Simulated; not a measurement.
**HgSe under a change: uniaxial stress, 1 GPa tension along x**

Base system: HgSe in the zinc blende structure (space group F-43m, No. 216; a = 6.1835 Å). Axes: x, y, z lie along the cube axes.

Perturbation: uniaxial stress, 1 GPa tension along x, with the cell and atoms free to relax against it.

Method: r2SCAN/PAW, no spin-orbit coupling. k-mesh 9×9×9 (Γ-centred); smearing 0.05 eV (Fermi–Dirac).

```json
[
 {"quantity": "space group", "base": "F-43m (No. 216)", "changed": "I-4m2 (No. 119)", "shift": "–"},
 {"quantity": "shortest interatomic distance", "base": "2.678 Å", "changed": "2.684 Å", "shift": "+0.0068 Å"},
 {"quantity": "energy relative to the base (free energy F)", "base": "0 meV/atom", "changed": "+3.8 meV/atom", "shift": "+3.8 meV/atom"},
 {"quantity": "band gap", "base": "zero", "changed": "zero", "shift": "–"},
 {"quantity": "strain response (xx, yy, zz) (rough)", "base": "–", "changed": "(+4.36, −1.86, −1.86) %", "shift": "–"}
]
```

Final structure:

```
HgSe
1.0
    0.00000     3.03414     3.03414
    3.22657     0.00000     3.03414
    3.22657     3.03414     0.00000
Se Hg
1 1
Direct
  0.25000   0.25000   0.25000
  0.00000   0.00000   0.00000
```

Cost of the whole job for the changed cell (relaxation, final SCF and bands): very roughly 4 core-minutes.

A case with no gap was solved on a k-mesh chosen for an insulator, which is coarse for it. Without a gap, meshes like the base's 9×9×9 leave anisotropic stresses uncertain by several tenths of a GPa, and small strain energies with them. With Hg present, leaving out spin-orbit coupling can change the band edges. Beyond what the load breaks, stability against distortions was not tested. All final runs are without spin polarisation. The zero or small gap of HgSe can change with the level of theory.
